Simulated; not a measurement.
Take PtS₂ in the CdI2 type structure (space group P-3m1, No. 164; a = 3.5836 Å, c = 4.6568 Å; layered, stacked along the Cartesian z axis) as the base. Axes: x lies along a and z along c of the hexagonal cell.

Structures relaxed with PBE-D3(BJ), PAW, 420 eV (spin-orbit coupling left out).

Base:

Simulated powder pattern, Mo Kα, λ = 0.71073 Å (kinematic, ideal powder, no thermal factors, no anomalous dispersion; the 8 strongest lines at most, above 2 %, up to 2θ = 40°):

| 2θ (°) | I/Imax (%) | hkl |
|---|---|---|
| 8.75 | 58 | (001) |
| 13.15 | 48 | (100) |
| 15.82 | 100 | (101) |
| 22.00 | 51 | (012) |
| 22.88 | 29 | (110) |
| 24.54 | 27 | (111) |
| 27.94 | 21 | (021) |
| 36.41 | 19 | (211) |

After one change:

Simulated powder pattern, Mo Kα, λ = 0.71073 Å (kinematic, ideal powder, no thermal factors, no anomalous dispersion; the 8 strongest lines at most, above 2 %, up to 2θ = 40°):

```tsv
2θ (°)	I/Imax (%)
8.67	60
13.15	48
15.77	100
21.86	52
22.88	29
24.51	27
27.91	21
36.39	19
```

**Question.** Which change produced these results?
A) uniaxial strain ε_zz = −1.50 %
B) uniaxial strain ε_zz = −0.50 %
C) uniaxial strain ε_zz = +1.00 %

**Answer.** C, uniaxial strain ε_zz = +1.00 %. Its volume per atom is 17.44 Å³ against 17.26 Å³, and its space group is P-3m1 (No. 164).

Stability against distortions was not tested. The final runs are not spin-polarised.
